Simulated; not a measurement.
Structures of equal composition on the (111) surface of fcc Ag: a layer of Mo in place of the second plane; a layer of Mo in place of the third plane. The slabs share one bottom face, and each structure is named by its start. These are constructed structures in small cells; real faces may alloy, dewet or reconstruct in larger ones, and not all known structures of the face are among them. Slabs of about 12 Å, Fermi-Dirac smearing of 0.1 eV. Bottom of the slabs: a bare face, its two planes held. Relaxed from the named starts with such symmetry as they have, on meshes of like density; energies extrapolated to zero smearing; spin only where a row says so; no spin-orbit coupling, no U. Brackets mark spin-polarised runs, whose order is one that fits the cell.

The numbers are results of PBE (plane waves to 420 eV, PAW), not measurements.

Problem. Put the candidates in order of energy per 1x1 cell, lowest first, for PBE.

Solution. a layer of Mo in place of the third plane (0.000 eV), a layer of Mo in place of the second plane (0.163 eV)
